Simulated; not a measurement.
Take Mg2Ge in the anti-fluorite structure (space group Fm-3m, No. 225; a = 6.421 Å) as the base. Axes: x, y, z lie along the cube axes.

Method: Kohn–Sham DFT with the PBE functional, run with PAW and 420 eV plane waves, scalar-relativistic without spin-orbit coupling.

Base values:

| Quantity | Value |
|---|---|
| Pressure | 0.0 GPa |
| Band gap | 0.17 eV |

One thing is altered: compressive biaxial strain of 2.08 % in the plane normal to [111], as in epitaxy on a mismatched substrate; the out-of-plane cell vector and the atoms relax.

Problem. What does the calculation give for the pressure after the change?

Solution. The pressure (mean of the normal stresses, compression positive) goes from zero to 1.8 GPa.

Problem. Estimate the effect on the band gap.

Solution. The band gap goes from 0.17 eV to zero.

Whether these cells are dynamically stable was not tested. The final runs are not spin-polarised. Gaps under 0.05 eV, about the width of the smearing, are given as zero. The zero or small gap of Mg2Ge can change with the level of theory.
